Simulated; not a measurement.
# Worked example: self-consistent single point of KYTe₂ (R-3m, 4 atoms in the cell) in the unnamed code

Method of the run: LDA (PW92), default PAW files made with PBE (plane waves; the unnamed code).

Input:

Unnamed-code input:
```yaml
crystal:
  lattice:
    - [2.25442300, 1.30159200, 8.19152400]
    - [-2.25442300, 1.30159200, 8.19152400]
    - [0.00000000, -2.60318300, 8.19152400]
  atoms:
    - { symbol: K, position: [0.50000000, 0.50000000, 0.50000000] }
    - { symbol: Y, position: [0.00000000, 0.00000000, 0.00000000] }
    - { symbol: Te, position: [0.26333900, 0.26333900, 0.26333900] }
    - { symbol: Te, position: [0.73666100, 0.73666100, 0.73666100] }
basis:
  ecutwfc: 420.0 eV
kpoints:
  mp_grid: { grid: [7, 7, 7] }
hamiltonian:
  xc: lda
  pseudopotentials: { kind: paw }
scf:
  occupations: { method: fermi_dirac, width: 0.05 eV }
output:
  forces: true
  eigenvalues: true
  stress: true
```

Log, with long lists cut:

```
WARN dft: RAYON_NUM_THREADS=1 ignored (pool sized by the plan → 1); use --threads N
basis.fft_grid_basis auto: the FFT boxes are laid along the combinations [[1, 0, -1], [0, 1, -1], [0, 0, 1]] of the cell's own vectors, 4.509, 4.509 and 8.595 …
Pseudopotentials: kind: paw
Pseudopotential: K, paw, valence charge 9
Pseudopotential: Y, paw, valence charge 11
Pseudopotential: Te, paw, valence charge 16
Crystal: 4 atoms, lattice volume = 144.220 Å³
Basis set: ecut = 420 eV, 2811 PW (Γ), FFT grids on a1−a3, a2−a3, a3
Bands: 32, of which v1, the nominal top of the filled ones, is band 26 counted from 1 (25 counted from 0)
Symmetry: 12 space group operations
Space group: R-3m (ITA 166), of the structure as read, at distance tolerance 5.2e-5 Å
k-points: 44 of 343
PAW frozen core: K, regenerated for the run's functional, and the local potential with it
PAW frozen core: Y, regenerated for the run's functional, and the local potential with it
PAW frozen core: Te, regenerated for the run's functional, and the local potential with it
Initial density: superposition of atomic densities (neutral atoms: chi_scale 0, normalization atom), corrected by the library's trained network
Initial wavefunctions: pseudopotential atomic-orbital guess
Eigensolver: davidson
Functional: x = slater, c = lda
SCF iter   1: F=—  HF=-18901.822096 eV  |F-HF|=—  |Δ(HF+E_count)|=         —  Δρ=4.60e-3  dr2=1.39e-2  ethr=1.77e-3  ⟨swp⟩=7.0  Hψ=5990  notcnv=0
all-band conjugate gradients solve this SCF's bands
preconditioner: auto → Resta (q_TF=auto, 2.302 Å⁻¹)
SCF iter   2: F=—  HF=-18901.819788 eV  |F-HF|=—  |Δ(HF+E_count)|=   2.31e-3  Δρ=2.41e-3  dr2=3.69e-3  ethr=2.67e-5  ⟨swp⟩=2.8  Hψ=3096  notcnv=0  defer=3
SCF iter   3: F=—  HF=-18901.819368 eV  |F-HF|=—  |Δ(HF+E_count)|=   4.20e-4  Δρ=3.90e-4  dr2=2.14e-4  ethr=7.10e-6  ⟨swp⟩=1.3  Hψ=1636  notcnv=0  defer=3
SCF iter   4: F=—  HF=-18901.819374 eV  |F-HF|=—  |Δ(HF+E_count)|=   5.98e-6  Δρ=8.21e-5  dr2=1.48e-5  ethr=4.11e-7  ⟨swp⟩=2.0  Hψ=1608  notcnv=0  defer=3
SCF iter   5: F=—  HF=-18901.819375 eV  |F-HF|=—  |Δ(HF+E_count)|=   1.72e-6  Δρ=2.37e-5  dr2=1.87e-6  ethr=2.84e-8  ⟨swp⟩=2.0  Hψ=1663  notcnv=0  defer=3
SCF iter   6: F=—  HF=-18901.819376 eV  |F-HF|=—  |Δ(HF+E_count)|=   1.57e-7  Δρ=7.89e-6  dr2=2.04e-7  ethr=3.60e-9  ⟨swp⟩=2.6  Hψ=2169  notcnv=0  defer=3
SCF iter   7: F=-18901.819376 eV  HF=-18901.819376 eV  |F-HF|=2.12e-9  |Δ(HF+E_count)|=   4.35e-8  Δρ=2.79e-6  dr2=1.48e-8  ethr=1.92e-10  ⟨swp⟩=10.3  Hψ=6456  notcnv=0
SCF 1 converged in 7 iterations: F = -18901.819376 eV  dr2 = 1.48e-8
SCF converged after 7 iterations
Free energy (F): -18901.819376 eV
Harris-Foulkes:  -18901.819376 eV  (|F-HF|=2.12e-9)
Internal energy: -18901.819375 eV  (E = F + TS)
E sigma→0 (E₀):  -18901.819376 eV
Entropy (-TS):   -0.000000 eV (-0.000 meV/atom)
Fermi energy:    6.777344 eV
--- Per-component energies (eV) ---
  E_band       = -808.396694
  E_kinetic    = 920.844746
  E_local      = -4332.253808  (includes V_loc(G=0)·N_el)
  E_nonlocal   = -539.779865
  E_hartree    = 2284.543751
  E_xc         = -552.438291
  E_vxc        = -571.939782  (∫ρ·V_xc dr)
  E_paw        = -12488.283417  (= ΣΔE_a)
  E_vpaw       = -854.356102  (= ΣTr[D̂ρ^β])
  E_aug_tail   = -0.000396  (compensation charges beyond the density's cutoff)
  E_ewald      = -4196.396502
  E_core_change = 1.944408  (= ΣΔE_core)
  E_smearing   = -0.000000  (= −TS)
  E_closure    = 0.000000  (closes the sum)
  Σ components = -18901.819376   (vs F -18901.819376, Δ=0.00e0)
--- Forces (eV/Å), atoms counted from 1 ---
  atom   1  K     -0.00000000     0.00000000     0.00000000
  atom   2  Y      0.00000000     0.00000000    -0.00000000
  atom   3  Te    -0.00000000     0.00000001     0.25564427
  atom   4  Te     0.00000000    -0.00000001    -0.25564427
  max |Σ_I F_I| component: 2.89e-19 eV/Å
--- Stress (GPa, compression-positive) ---
       -3.101228       0.000000      -0.000000
        0.000000      -3.101228       0.000000
       -0.000000       0.000000      -2.926908
  P = ⅓ Tr σ = -3.0431 GPa (-30.431 kbar)
  The stress holds the Pulay correction. Without it, at fixed plane waves, as pw.x and ABINIT print it: P = -3.0596 GPa
--- Band table (eV; the first three rows and the last of 44) ---
  k-point 0: bands = ["-36.5100", "-29.2387", "-29.2387", "-29.2384", "-29.2384", "-29.2273", "-29.2272", "-29.2272", "-29.2272", "-29.2265", "-29.2265", "-23.4812", "-16.5269", "-16.4834", "-16.4834", "-7.2256", "-7.1610", "-7.1610", "-4.3522", [...]
  k-point 1: bands = ["-36.5097", "-29.2387", "-29.2386", "-29.2383", "-29.2382", "-29.2273", "-29.2272", "-29.2270", "-29.2270", "-29.2265", "-29.2264", "-23.4801", "-16.5241", "-16.4945", "-16.4857", "-7.2162", "-7.1841", "-7.1654", "-4.2385", [...]
  k-point 2: bands = ["-36.5089", "-29.2387", "-29.2386", "-29.2380", "-29.2380", "-29.2274", "-29.2270", "-29.2268", "-29.2268", "-29.2264", "-29.2262", "-23.4777", "-16.5209", "-16.5160", "-16.4908", "-7.2353", "-7.1938", "-7.1752", "-3.9741", [...]
  k-point 43: bands = ["-36.5097", "-29.2387", "-29.2386", "-29.2383", "-29.2383", "-29.2273", "-29.2272", "-29.2271", "-29.2270", "-29.2265", "-29.2264", "-23.4801", "-16.5241", "-16.4945", "-16.4857", "-7.2203", "-7.1838", "-7.1654", "-4.1423", [...]
```

The run converged in 7 iterations.

The starting cell comes from a database of computed structures (which also holds hypothetical and non-ambient phases and stackings), without a prior relaxation at this level. Its lattice was rescaled by up to half a per cent. Spin-orbit coupling is off. With a pressure of about -3 GPa the cell is away from its equilibrium volume at this level. The unnamed code's pressure includes its estimate of the finite-basis (Pulay) stress.
